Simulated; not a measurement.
A user runs the unnamed code on a sheet of SnSe2 (3 atoms in the cell) and asks whether the run is sound. The aim is a self-consistent single point with DFT, PBE, plane waves, PAW files.

Cell that was meant: a = 3.8121 Å, b = 3.8121 Å, c = 17.0997 Å, α = 90.00°, β = 90.00°, γ = 120.00°.

Part of the input:

Unnamed-code input:
```yaml
  lattice:
    - [3.812082, 0.000000, 0.000000]
    - [-1.906040, 3.301360, 0.000000]
    - [0.000000, 0.000000, 5.599738]
  atoms:
    - { symbol: Sn, position: [0.000000, 0.000000, 0.500000] }
    - { symbol: Se, position: [0.333333, 0.666667, 0.776775] }
    - { symbol: Se, position: [0.666667, 0.333333, 0.223225] }
basis:
  ecutwfc: 420.0 eV
kpoints:
```

Output, abridged:

```
   [... lines left out ...]
Symmetry: 12 space group operations
Space group: P-3m1 (ITA 164), of the structure as read, at distance tolerance 4.1e-5 Å
k-points: 8 of 49
Initial density: superposition of atomic densities (chi_scale 0.1, normalization cell, long waves kept (reshape's long-wave potential 0.05 eV rms))
Initial wavefunctions: pseudopotential atomic-orbital guess
Eigensolver: davidson
Functional: x = pbe(κ = 0.804, μ = 0.2195149727645171), c = pbe(β = 0.06672455060314922)
SCF iter   1: F=—  HF=-16963.901746 eV  |F-HF|=—  |Δ(HF+E_count)|=         —  Δρ=3.31e-2  dr2=1.43e0  ethr=3.10e-3  ⟨swp⟩=6.5  Hψ=986  notcnv=0
all-band conjugate gradients solve this SCF's bands
preconditioner: auto → Kerker (q_TF=auto, 2.541 Å⁻¹)
SCF iter   2: F=—  HF=-16963.685926 eV  |F-HF|=—  |Δ(HF+E_count)|=   2.16e-1  Δρ=1.99e-2  dr2=5.97e-1  ethr=3.10e-3  ⟨swp⟩=2.0  Hψ=322  notcnv=0
   [... lines left out ...]
SCF iter   8: F=—  HF=-16963.539364 eV  |F-HF|=—  |Δ(HF+E_count)|=   3.45e-5  Δρ=5.48e-5  dr2=3.42e-6  ethr=4.45e-8  ⟨swp⟩=2.0  Hψ=291  notcnv=0
SCF iter   9: F=—  HF=-16963.539368 eV  |F-HF|=—  |Δ(HF+E_count)|=   3.63e-6  Δρ=1.98e-5  dr2=2.22e-7  ethr=7.44e-9  ⟨swp⟩=2.0  Hψ=292  notcnv=0
SCF iter  10: F=-16963.539368 eV  HF=-16963.539368 eV  |F-HF|=2.28e-8  |Δ(HF+E_count)|=   1.39e-7  Δρ=5.08e-6  dr2=2.01e-8  ethr=2.17e-10  ⟨swp⟩=6.1  Hψ=927  notcnv=0
SCF 1 converged in 10 iterations: F = -16963.539368 eV  dr2 = 2.01e-8
Free energy (F): -16963.539368 eV
Internal energy: -16963.497198 eV  (E = F + TS)
E sigma→0 (E₀):  -16963.518283 eV
Entropy (-TS):   -0.042169 eV (-14.056 meV/atom)
Fermi energy:    9.935311 eV
--- Forces (eV/Å), atoms counted from 1 ---
  atom   1  Sn     0.00000000     0.00000000     0.00000000
  atom   2  Se     0.00000000     0.00000000     0.59665646
  atom   3  Se    -0.00000000    -0.00000000    -0.59665646
--- Stress (GPa, compression-positive) ---
        5.198805       0.000000       0.000000
       -0.000000       5.198805       0.000000
        0.000000       0.000000       6.925851
  P = ⅓ Tr σ = 5.7745 GPa (57.745 kbar)
  The stress holds the Pulay correction. Without it, at fixed plane waves, as pw.x and ABINIT print it: P = 5.7620 GPa
```

Question: Is anything amiss in this input, and did it matter?

Answer: The run is not sound. The fault is too little vacuum between periodic images. Layers that are a few Å apart interact, so the cell no longer models an isolated surface or sheet. To fix it, widen the vacuum. The run converged in 10 iterations without an error; against the sound input the free energy falls by 36.8 meV/atom and the largest force goes from 0.636 to 0.597 eV/Å.

The sound input it was made from differs as follows (other fixes are possible):
```diff
-    - [0.000000, 0.000000, 5.599738]
+    - [0.000000, 0.000000, 17.099736]
-    - { symbol: Se, position: [0.333333, 0.666667, 0.776775] }
-    - { symbol: Se, position: [0.666667, 0.333333, 0.223225] }
+    - { symbol: Se, position: [0.333333, 0.666667, 0.590637] }
+    - { symbol: Se, position: [0.666667, 0.333333, 0.409363] }
```

With that input, the run converged in 8 iterations: free energy E − TS (on the zero of these files) -16963.4291 eV; gap on the k-point mesh 1.00 eV; pressure averaged over the cell with its vacuum 1.36 GPa; largest force (vector length) 0.636 eV/Å (DFT, PBE, plane waves, PAW files).

On the sound input: the starting cell was generated: these elements placed on a structure prototype, without a prior relaxation; it need not be a known phase or ordering of this composition. Its lattice was rescaled in the plane by a random factor within 2.5 % of one.
